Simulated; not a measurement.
# A computed series for BN: response to strain

The reference is BN (space group P6_3/mmc, No. 194; a = 2.500 Å, c = 6.412 Å; layered, stacked along the Cartesian z axis). Axes: x lies along a and z along c of the hexagonal cell.

Strains are applied to the cell and any free atomic positions relax.

All numbers come from PBEsol-D3(BJ), scalar-relativistic without spin-orbit coupling.

Candidates:
(a) uniaxial strain ε_xx = −1.20 %
(b) uniaxial strain ε_xx = −1.80 %
(c) uniaxial strain ε_xx = −2.40 %
(d) uniaxial strain ε_xx = −3.00 %
(e) uniaxial strain ε_xx = −0.60 %

Notes on the quantities. energy relative to the base: free energy F.

Problem. Order them by energy relative to the base, lowest first.

Solution. (e) uniaxial strain ε_xx = −0.60 % (+0.9 meV/atom), (a) uniaxial strain ε_xx = −1.20 % (+3.6 meV/atom), (b) uniaxial strain ε_xx = −1.80 % (+8.3 meV/atom), (c) uniaxial strain ε_xx = −2.40 % (+15 meV/atom), (d) uniaxial strain ε_xx = −3.00 % (+23 meV/atom)

Whether these cells are dynamically stable was not tested.
